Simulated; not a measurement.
Start of a relaxation of hcp Zr (0 0 1) on anatase TiO2 (1 1 0) (film strained to the substrate, started from cuts of the bulks and a machine-learned relaxation; slabs O20Ti10 and Zr12, which can lie off the formulas), prepared with a machine-learned potential:

```xyz
42
Lattice="5.3723 0.0000 0.0393 2.6861 4.8503 -0.0088 -2.4947 -0.1541 24.1981" Properties=species:S:1:pos:R:3 pbc="T T T"
O      3.4941     4.2379     0.8021
O      4.8046     1.8591     2.3260
O      1.9082     2.6507     2.1850
O      3.5249     0.3060     0.7035
O      6.0999     4.3225     3.6407
O      2.0893     1.8998     5.0163
O      4.7489     2.7334     5.0665
O      0.7803     0.2261     3.6463
O      3.4204     4.3412     6.4030
O      4.7051     1.9388     7.7907
O      2.0243     2.7750     7.7528
O      3.4287     0.3245     6.4001
O      6.0530     4.3878     9.1113
O      1.9562     2.0619    10.4988
O      4.6885     2.8261    10.5468
O      0.6555     0.3668     9.1486
O      3.5374     4.5151    11.9882
O      4.5122     2.0345    13.4943
O      1.8447     2.9381    13.2936
O      3.3376     0.4476    11.8440
Ti     3.3894     2.2446     1.2142
Ti     4.8447    -0.1896     2.4191
Ti     6.0881     2.3015     3.7632
Ti     2.1095    -0.1206     5.0480
Ti     3.3780     2.3409     6.4259
Ti    -0.6159    -0.0835     7.7323
Ti     0.6365     2.4021     9.1138
Ti     2.0365    -0.0116    10.4337
Ti     3.2493     2.5069    11.7798
Ti    -0.6432     0.0835    12.9581
Zr     2.8315     1.8528    14.9756
Zr     0.1952     0.2410    15.5965
Zr     5.5447     3.4069    14.8730
Zr     0.3946     1.9992    17.9310
Zr     3.0175     0.2718    17.7297
Zr     3.0744     3.4047    17.8821
Zr     2.2620     2.0257    20.6404
Zr    -0.5237     0.3133    20.4195
Zr     4.8538     3.7407    20.5143
Zr    -0.0714     2.0275    22.7942
Zr     2.6840     0.4079    23.4052
Zr     2.6506     3.7069    23.4672
```

The numbers are results of PBE (plane waves to 420 eV, PAW), not measurements. No spin–orbit coupling; the runs are not spin-polarised. Its k-point mesh 6×6×1, Fermi–Dirac width 0.05 eV.

Held fixed: cell quantities a, b, gamma; free forces relaxed under 0.04 eV/Å.

What does it relax into, and how much energy is released?

The energy falls by 1.483 eV, and the end has space group P-1.

```xyz
42
Lattice="5.3718 0.0000 0.0829 2.6853 4.8504 0.0674 -2.2950 0.1153 23.7848" Properties=species:S:1:pos:R:3 pbc="T T T"
O      3.7614     4.2449     0.9094
O      4.7977     1.9146     2.3161
O      1.8967     2.8524     2.0969
O      3.8095     0.4509     0.4314
O      6.1483     4.4456     3.6583
O      2.1041     2.0206     4.9240
O      4.7726     2.8612     5.0143
O      0.7975     0.3676     3.5805
O      3.4449     4.4634     6.3770
O      4.7119     2.0429     7.7282
O      2.0263     2.8780     7.6626
O      3.4457     0.4485     6.3262
O      6.0699     4.4808     9.1077
O      1.9870     2.1244    10.3922
O      4.6936     2.8967    10.4637
O      0.6816     0.4712     9.0478
O      3.5733     4.4897    11.9425
O      4.3505     2.0415    13.6241
O      1.7108     3.0971    13.1324
O      3.3593     0.5771    11.7392
Ti     3.3968     2.3508     1.1253
Ti     4.9258    -0.0519     2.3646
Ti     6.0812     2.4282     3.7310
Ti     2.1579     0.0178     4.9891
Ti     3.3760     2.4600     6.3587
Ti    -0.5905     0.0312     7.6133
Ti     0.6273     2.4741     8.9824
Ti     2.0756     0.0633    10.3242
Ti     3.2314     2.5438    11.6898
Ti    -0.6114     0.1417    12.8474
Zr     2.4829     1.9937    14.8108
Zr    -0.2061     0.7867    15.5522
Zr     5.3136     3.6346    14.7263
Zr     0.7772     2.4049    17.8867
Zr     2.9859     0.4420    17.5547
Zr     3.4694     3.3807    17.4136
Zr     2.8783     2.1676    20.2862
Zr    -0.2847     0.2057    19.8701
Zr     5.0798     4.0794    20.4951
Zr     0.6990     1.8223    22.2056
Zr     3.3811     0.6168    23.0303
Zr     3.2334     3.8251    23.1814
```
